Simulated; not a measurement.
## Worked sum: formation energy of RuTe (Pmma) from the elements

We look at the formation energy of RuTe (Pmma) from the elements. Reaction: Te (P3₁21) + Ru (hcp) → RuTe (Pmma). A negative value means that the right-hand side lies lower. The value is per atom of the solid.

RuTe (Pmma), 4 atoms in the cell; this is a structure built by hand that this text hasn't matched to a measured one; metallic (partly filled levels) with PBE; spin state with PBE: run without spin. Conventional cell: a = 4.623 Å, b = 3.192 Å, c = 4.854 Å, α = β = γ = 90.00° with PBE+D3(BJ). Relaxed with r2SCAN+D4 (own geometry), the cell is far longer along c: a = 4.466 Å, b = 3.148 Å, c = 5.871 Å. The two columns below thus compare clearly different shapes of this hypothetical crystal.

Setting: static, neutral cells (PAW) whose structures rest at the PBE+D3(BJ) level. The program runs with its default PAW set. Other levels take these structures, unless marked own geometry. The lattices are those relaxed with PBE+D3(BJ), so at other levels the solids can be strained, which adds to the spread. The runs are scalar-relativistic, without spin-orbit coupling. No Hubbard U is applied. The state moves with the level: Te (P3₁21) is free of partly filled levels with r2SCAN+D4 (own geometry) but metallic or partly filled with PBE.

Total energies of the cells in eV, at zero smearing width. They compare only within one column; the weights balance every element.

```
cell         atoms  weight     r2SCAN+D4  r2SCAN+D4 (own geometry)
-----------  -----  ------  ------------  ------------------------
RuTe (Pmma)      4    +3/2  -25770.06953              -25770.27488
Te (P3₁21)       3      −1  -20984.87285              -20984.93175
Ru (hcp)         2    −3/2  -11781.76427              -11781.76453
```

r2SCAN+D4: 3/2 × (-25770.06953) − (-20984.87285) − 3/2 × (-11781.76427) = 2.415 eV; dividing by 6 atoms gives 0.40 eV/atom.

r2SCAN+D4 (own geometry): 3/2 × (-25770.27488) − (-20984.93175) − 3/2 × (-11781.76453) = 2.166 eV; dividing by 6 atoms gives 0.36 eV/atom.

What follows from the r2SCAN+D4 value: A formula unit of RuTe has 2 atoms, so it forms with 0.4025 × 2 = 0.805 eV, or 77.7 kJ/mol at 96.485 kJ/mol per eV.
